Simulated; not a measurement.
The reference is Mo2N in the anti-anatase structure (space group I4_1/amd, No. 141).

```
CELL_PARAMETERS angstrom
     -2.12753     2.12753     3.96277
      2.12753    -2.12753     3.96277
      2.12753     2.12753    -3.96277
ATOMIC_POSITIONS crystal
  Mo 0.98642 0.48642 0.50000
  Mo 0.23642 0.23642 0.00000
  Mo 0.76358 0.76358 0.00000
  Mo 0.51358 0.01358 0.50000
  N  0.25000 0.75000 0.50000
  N  0.50000 0.50000 0.00000
```

The values are results of DFT with r2SCAN, PAW potentials and a 500 eV plane-wave cutoff, no spin-orbit coupling, earlier PAW set, not measurements.

Base values:

| Quantity | Value |
|---|---|
| Lattice parameter a | 4.255 Å |

Perturbation: every N is replaced by Bi; the structure is relaxed again.

**Question.** What does the calculation give for the lattice parameter a after the change?

**Answer.** The lattice parameter a grows by 1.000 Å to 5.255 Å.

Stability against distortions was not tested. As relaxed here, BiMo2 is a hypothetical phase, not in the database extracts checked. The final runs are not spin-polarised.
